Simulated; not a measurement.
Band offset of SrTiO3/BaTiO3 (001) on SrTiO3 by the potential line-up, from a (001) superlattice of 6 unit cells of SrTiO3 and 4 of BaTiO3 (both in the cubic perovskite type), in-plane lattice that of SrTiO3; the cell holds Sr6O30Ti10Ba4 (BaTiO3 held in this type, which need not be the stable form; untilted and non-polar, as the cell's symmetry holds it, where a distortion can lie lower). Offsets are the edge of BaTiO3 less that of SrTiO3.

Methods: PBE (plane waves to 420 eV, PAW); HSE06 (plane waves to 420 eV, PAW). Geometries and values that name no level are of the first. Spin–orbit coupling is left out; the runs are not spin-polarised; PBE gaps are too small against experiment. Its k-point mesh 6×6×1, Fermi–Dirac width 0.01 eV. HSE06 ran on meshes of its own (5×5×5); its edges and gaps are taken over the mesh and over extra points off it, mostly where PBE has its edges.

```json
[
 {"quantity (eV)": "valence edge over the bulk's mean potential (HSE06)", "SrTiO3": "4.827", "BaTiO3": "3.808"},
 {"quantity (eV)": "conduction edge over the same (HSE06)", "SrTiO3": "8.103", "BaTiO3": "6.978"}
]
```

In the superlattice the mean electrostatic potential energy in BaTiO3 lies +0.997 eV against that in SrTiO3 (PBE).

Question: Work out the offsets.

Answer: Valence: 3.808 − (4.827) + (+0.997) = -0.02 eV. Conduction: 6.978 − (8.103) + (+0.997) = -0.13 eV.
